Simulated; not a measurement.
Base system: Eu in the bcc (W type) structure (space group Im-3m, No. 229; a = 4.236 Å; ferromagnetic).

Structures relaxed with the program, PBEsol, PAW, cutoff 420 eV, no spin-orbit coupling.

Base:

Simulated powder pattern, Cu Kα, λ = 1.54184 Å (kinematic, ideal powder, no thermal factors, no anomalous dispersion; the 10 strongest lines at most, above 2 %, up to 2θ = 90°):

| 2θ (°) | I/Imax (%) | hkl |
|---|---|---|
| 29.83 | 100 | (110) |
| 42.69 | 19 | (200) |
| 52.95 | 40 | (211) |
| 61.96 | 12 | (220) |
| 70.27 | 17 | (310) |
| 78.16 | 4.3 | (222) |
| 85.84 | 21 | (321) |

After one change:

Simulated powder pattern, Cu Kα, λ = 1.54184 Å (kinematic, ideal powder, no thermal factors, no anomalous dispersion; the 10 strongest lines at most, above 2 %, up to 2θ = 90°):

```tsv
2θ (°)	I/Imax (%)
32.92	100
47.24	18
58.78	38
69.03	12
78.62	16
87.90	4.2
```

**Question.** Which change produced these results?
A) pressure −1 GPa
B) pressure 7.5 GPa
C) pressure 1.5 GPa
D) pressure 0.3 GPa

**Answer.** B, pressure 7.5 GPa. Its volume per atom is 28.49 Å³ against 38.01 Å³, and its space group is Im-3m (No. 229).

Other magnetic orders, which the real material may have, were not ruled out. The state of the 4f shell was not checked for lower solutions. Load acts through the strain it causes; cell and atoms are relaxed under it. Whether these cells are dynamically stable was not tested. No other phases were tried under pressure.
